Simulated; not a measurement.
The reference is Cr in the bcc (W type) structure (space group Im-3m, No. 229; a = 2.8142 Å; non-magnetic).

The other end (x = 1) is Fe in the bcc (W type) structure (space group Im-3m, No. 229; ferromagnetic): 10.82 Å³/atom, gap zero.

All numbers come from PBEsol (PAW; 420 eV plane waves; without spin-orbit coupling).

Base values:

| Quantity | Value |
|---|---|
| Largest site moment | 0.00 μB |
| Magnetic state | non-magnetic |
| Shortest interatomic distance | 2.437 Å |

Modification: a fraction x = 0.25 of the Cr sites is given to Fe, ordered in a cell of 4 atoms (starting symmetry Fm-3m) and fully relaxed.

Starting cell:

```xyz
4
Lattice="-2.8075 -2.8075 0.0000 -2.8075 0.0000 -2.8075 0.0000 -2.8075 -2.8075" Properties=species:S:1:pos:R:3 pbc="T T T"
Cr     0.0000     0.0000     0.0000
Fe    -1.4037    -1.4037    -1.4037
Cr    -2.8075    -2.8075    -2.8075
Cr    -4.2112    -4.2112    -4.2112
```

Question: Predict the new largest site moment, magnetic state and shortest interatomic distance.

Answer: The largest site moment goes from zero to 1.24 μB; the magnetic state goes from non-magnetic to ferrimagnetic (Fe 1.24 μB, two Cr sites 0.36 μB each, the third Cr site antiparallel at −0.17 μB); the shortest interatomic distance shrinks by 0.0106 Å, from 2.437 Å to 2.427 Å.

Other magnetic orders, which the real material may have, were not ruled out. Each cell is one ordered arrangement of few atoms, which overstates ordering effects compared with a random alloy. Whether these cells are dynamically stable was not tested. Starting moments died away, wholly or in part, for x(Fe) = 0.25, 4 atoms, Fm-3m and the base; another magnetic solution may exist. Spin-polarised in the final run: Cr3Fe and Fe; the other runs are not. Real Cr is antiferromagnetic at low temperature and ambient pressure, an order that this cell doesn't hold.
